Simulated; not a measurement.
## Evanescent states of MgO (Fm-3m, rock salt, 8 atoms a cell, 9.3 Å³ an atom) along the normal of (100)

The numbers are results of r2SCAN (plane waves, PAW), not measurements.

No gap correction and no spin-orbit coupling; mid-gap is the computed energy nearest the middle.

Energies count from the valence-band top; κ is the least over a 10×10 mesh across the current.

| E (eV) | κ (1/Å) | where |
|---|---|---|
| 0.13 | 0.118 | Γ |
| 0.39 | 0.197 | Γ |
| 0.65 | 0.247 | Γ |
| 0.91 | 0.282 | Γ |
| 1.17 | 0.309 | Γ |
| 1.43 | … | Γ |
| 1.69 | … | Γ |
| 1.95 | … | Γ |
| 2.21 | … | Γ |
| 2.47 | … | Γ |
| 2.73 | … | Γ |
| 2.99 | … | Γ |
| 3.25 | … | Γ |
| 3.51 | … | Γ |
| 3.77 | … | Γ |
| 4.03 | … | Γ |
| 4.29 | … | Γ |
| 4.55 | 0.292 | Γ |
| 4.81 | 0.263 | Γ |
| 5.07 | 0.224 | Γ |
| 5.33 | 0.172 | Γ |
| 5.59 | 0.081 | Γ |

Task: Fill in the missing entries.

Result: 
- 1.43, κ (1/Å): 0.330
- 1.69, κ (1/Å): 0.346
- 1.95, κ (1/Å): 0.358
- 2.21, κ (1/Å): 0.366
- 2.47, κ (1/Å): 0.371
- 2.73, κ (1/Å): 0.372
- 2.99, κ (1/Å): 0.371
- 3.25, κ (1/Å): 0.366
- 3.51, κ (1/Å): 0.359
- 3.77, κ (1/Å): 0.348
- 4.03, κ (1/Å): 0.334
- 4.29, κ (1/Å): 0.315
